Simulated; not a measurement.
# F on the 1x1 (001) surface of tetragonal WSi2 (cut with top plane Si), one in a 1x1 cell, started at the site 'top Si'

Method: PBE (plane waves to 420 eV, PAW).

Slab: 7 atoms, 6.4 Å thick at the start under the adsorbate (thin: gaps and levels are the slab's own); k 10x10x1, smearing 0.1 eV, dipole-corrected; 3 atoms held, the rest relaxed; held to the start's symmetry, so lower structures may exist; no spin, no spin-orbit, no U, no dispersion correction. At the end it is bonded to Si. In PBE it is, or lies within 0.03 eV of, the lowest of the starts that converged.

```
Property                                                                                                                 Result
--------------------------------------------------------------------------------------  ---------------------------------------
adsorption energy against ½ F2(g)                                                                                      -4.31 eV
work function of the top face                                                                                           6.64 eV
change of the work function                                                                                             2.15 eV
change of the step from the bottom to the top vacuum level, against the clean slab                                      2.22 eV
energy released by relaxation                                                                                           0.19 eV
height of the binding atom over the mean of the host atoms within 0.3 Å of the top one                                  1.606 Å
nearest host atoms of the binding atom                                                  Si at 1.61 Å, W at 3.72 Å, Si at 4.23 Å
largest move of a host atom                                                                                              0.08 Å
cost                                                                                     about 30 core-seconds (a rough figure)
```

A negative adsorption energy means that the adsorbate is more stable on the surface than in its reference.
